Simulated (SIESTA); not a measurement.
## Short convergence ladders for PbTiO3 (cubic perovskite cell with Ti moved off its site, hence P4mm; 5 atoms in the cell)

```
CELL_PARAMETERS angstrom
      3.98985     0.00000     0.00000
      0.00000     3.98985     0.00000
      0.00000     0.00000     3.98985
ATOMIC_POSITIONS crystal
  Ti 0.50000 0.50000 0.51253
  Pb 0.00000 0.00000 0.00000
  O  0.50000 0.00000 0.50000
  O  0.00000 0.50000 0.50000
  O  0.50000 0.50000 0.00000
```

Base method: GGA PBE, numerical atomic orbitals DZP, PseudoDojo PBE standard norm-conserving potentials (rewritten from UPF to PSML) run with SIESTA.

Base settings: XC.functional = GGA; XC.authors = PBE; potentials = PseudoDojo PBE standard; PAO.BasisSize = DZP; PAO.EnergyShift = 0.01 Ry; MeshCutoff = 350 Ry; kgrid.MonkhorstPack = 2 2 2; OccupationFunction = FD; ElectronicTemperature = 0.02 eV; MaxSCFIterations = 150.

Core times come from one kind of shared machine, to one figure; runs under 30 s give none.

**The cutoff for other potential files**

Level: DFT, GGA PBE, numerical atomic orbitals DZP, PseudoDojo PBE stringent norm-conserving potentials (rewritten from UPF to PSML).

In this ladder: pseudopotentials = PseudoDojo PBE stringent.

The second cell is the first with its lattice scaled by 0.98.

The k-mesh stays at the base's, so the ladder's end is converged at best in this setting alone.

Only quantities that move along the ladder and can be compared are tabulated; the gap is left out on so coarse a mesh.

```csv
MeshCutoff,free energy less the last step's (meV/atom),energy of the compressed cell less the first (meV/atom),pressure (GPa),largest difference of a force vector from the last step's (eV/Å),core time / last (rough)
158 Ry (178 Ry used),4.69,5.53,-4.20,0.011,0.5
193 Ry (225 Ry used),1.50,6.33,-3.81,0.014,0.4
245 Ry (278 Ry used),0.66,7.16,-3.39,0.007,0.7
350 Ry (400 Ry used),0.44,6.24,-3.73,0.007,0.8
420 Ry (434 Ry used),0.18,6.56,-3.54,0.006,0.8
525 Ry (625 Ry used),0.07,6.47,-3.60,0.007,1
700 Ry (711 Ry used),0.00,6.34,-3.83,0.000,1
```

Coarsest MeshCutoff that holds the energy of the compressed cell less the first within 0.5 meV/atom of the last step, with all finer ones: 350 Ry (400 Ry used); the step before is off by 0.82 meV/atom.

Coarsest MeshCutoff that holds the pressure within 0.2 GPa: not settled: the last two steps still differ by 0.22 GPa, over half the tolerance, so the ladder does not show it.

Coarsest MeshCutoff that holds the forces within 0.01 eV/Å: not settled: the last two steps still differ by 0.007 eV/Å, over half the tolerance, so the ladder does not show it.

The energy difference between the two cells stays within 1 meV/atom of the last step's from 158 Ry on, the total only from 245 Ry on: at the two lowest cutoffs much of the error is common to both cells and cancels, but at 245 Ry it does not.

**The relaxed cell against the cutoff**

On PbTiO₃ (Pm-3m, 5 atoms in the cell): atoms on their sites, so symmetry holds the crystal in the cubic phase, not the tetragonal ferroelectric ground state.

In this ladder: MD.TypeOfRun = CG; MD.Steps = 40; MD.MaxForceTol = 0.02 eV/Ang; MD.VariableCell = true; MD.MaxStressTol = 0.05 GPa.

The k-mesh stays at the base's, so the ladder's end is converged at best in this setting alone.

Only quantities that move along the ladder and can be compared are tabulated; the gap is left out on so coarse a mesh.

| MeshCutoff | relaxed volume (Å³/atom) | relaxation steps | core time / last (rough) |
|---|---|---|---|
| 175 Ry (179 Ry used) | 12.570 | 5 | 0.4 |
| 210 Ry (226 Ry used) | 12.580 | 5 | 0.3 |
| 245 Ry (279 Ry used) | 12.612 | 3 | 0.4 |
| 350 Ry (402 Ry used) | 12.593 | 5 | 0.8 |
| 420 Ry (436 Ry used) | 12.597 | 5 | 0.5 |
| 525 Ry (628 Ry used) | 12.598 | 5 | 1 |
| 700 Ry (715 Ry used) | 12.596 | 5 | 1 |

Coarsest MeshCutoff that holds the relaxed volume within 0.013 Å³/atom of the last step, with all finer ones: 350 Ry (402 Ry used); the step before is off by 0.016 Å³/atom.

At the lowest cutoff the cell relaxes to a volume 0.2 % smaller than at the highest.

On the base run: the starting cell has typed, rounded lattice constants, without a prior relaxation at this level. Its lattice was rescaled by up to half a per cent. One atom was moved a little off its site on purpose. Values carry the incompleteness of an atom-centred basis. In the base run, forces exceed 1 eV/Å. The mesh is very coarse (it stands for a supercell whose shortest vector is 8 Å): a converged loop gives no converged values here.

Left out of this page: 2 runs of the series outside the window shown, repeating another row's setting, or not comparable.
